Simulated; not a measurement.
Antiferromagnetic (type II) rock-salt FeO, treated with PBEsol (plane waves, PAW).

Settings: plane-wave cutoff 930 eV, 14×14×14 k mesh, Fermi–Dirac smearing 0.01 eV, spin-polarised with opposed moments, scalar-relativistic PAW data made under PBE.

Starting structure:

```xyz
4
Lattice="4.3300 2.1650 2.1650 2.1650 4.3300 2.1650 2.1650 2.1650 4.3300" Properties=species:S:1:pos:R:3 pbc="T T T"
Fe     0.0000     0.0000     0.0000
Fe     4.3300     4.3300     4.3300
O      2.1650     2.1650     2.1650
O      6.4950     6.4950     6.4950
```

Task: Into what structure does the relaxation of cell and atoms lead at this level, with the symmetry of the start kept?

Result: The volume falls by 9.3 %; final space group R-3m.
```xyz
4
Lattice="4.4621 2.4866 2.4866 2.4866 4.4621 2.4866 2.4866 2.4866 4.4621" Properties=species:S:1:pos:R:3 pbc="T T T"
Fe     0.0000     0.0000     0.0000
Fe     4.7176     4.7176     4.7176
O      2.3588     2.3588     2.3588
O      7.0764     7.0764     7.0764
```

Note: the solid has no gap at this level, which affects its response.
